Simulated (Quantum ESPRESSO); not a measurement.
Quantum ESPRESSO 7.5, DFT, PBE, plane waves, PseudoDojo 0.5 standard norm-conserving PBE (local tails restored to the Coulomb form): Al(100) slab of 11 layers, 1x1, atoms displaced (Al11), unrelaxed, 11 atoms. Basis and mesh were picked for this test and aren't claimed converged.

| Quantity | Value |
|---|---|
| cell | 2.86, 2.86, 44.25 Å; 90, 90, 90° |
| distance to the nearest atom | 2.73 to 2.83 Å |
| task | scf |
| k mesh | 5×5×1 |
| ecutwfc | 40 Ry |
| ecutrho | 160 Ry |
| occupations | smearing |
| smearing | mv |
| degauss | 0.02 Ry |
| conv_thr | 1.1e-08 Ry |
| tprnfor | true |
| tstress | false |
| k-point pools (-nk) | 8 |
| diagonalization | david (default) |
| k-points computed | 13 |
| bands | 21 |
| electrons | 33 |
| G-vectors of the density | 83773 |
| FFT grid | 24×24×360 |

Settings of this run: mixing_mode = plain, mixing_beta = 0.7, mixing_ndim = 4; 8 ranks.

| SCF iteration | band solver's avg # of iterations (first pass) | estimated scf accuracy (Ry) |
|---|---|---|
| 1 | 2.7 | 1.32462168 |
| 2 | 15.2 | 1552.02942962 |
| 3 | 12.2 | 88.40618540 |
| 4 | 7.0 | 2.36681189 |
| 5 | 3.9 | 161.53182182 |
| 6 | 3.4 | 0.56533424 |
| 7 | 3.5 | 3.57494873 |
| 8 | 4.0 | 1.33664532 |
| 9 | 3.1 | 11.76944791 |
| 10 | 3.3 | 6.04453195 |
| 11 | 8.9 | 164.73271906 |
| 12 | 8.1 | 54.07862386 |
| 13 | 6.3 | 15.87318436 |
| 14 | 12.4 | 165.26698587 |
| … | … | … |
| 51 | 34.2 | 2218.67860453 |
| 52 | 29.2 | 3669.99554708 |
| 53 | 31.8 | 3667.06808853 |
| 54 | 29.4 | 2301.12746934 |
| 55 | 33.8 | 1567.78673158 |
| 56 | 27.2 | 1589.73090951 |
| 57 | 33.8 | 2239.79333752 |
| 58 | 29.3 | 3672.44621579 |
| … | … | … |
| 93 | 32.5 | 2257.83250829 |
| 94 | 28.0 | 3670.83149362 |
| 95 | 29.2 | 3680.83162325 |
| 96 | 28.9 | 2263.00851203 |
| 97 | 33.0 | 1570.89526499 |
| 98 | 27.5 | 1575.26626849 |
| 99 | 32.3 | 2255.68380241 |
| 100 | 27.9 | 3671.07009949 |

It was not converged after the 100 iterations allowed.

Task: Which change of settings makes this cycle converge?

Result: Several could match; the one computed here: mixing_ndim = 8 (default) (33 SCF iterations), all else kept. With more settings changed, the fewest of all runs of this system: mixing_mode = local-TF, mixing_ndim = 8 (default) (21). Counts are of single runs.
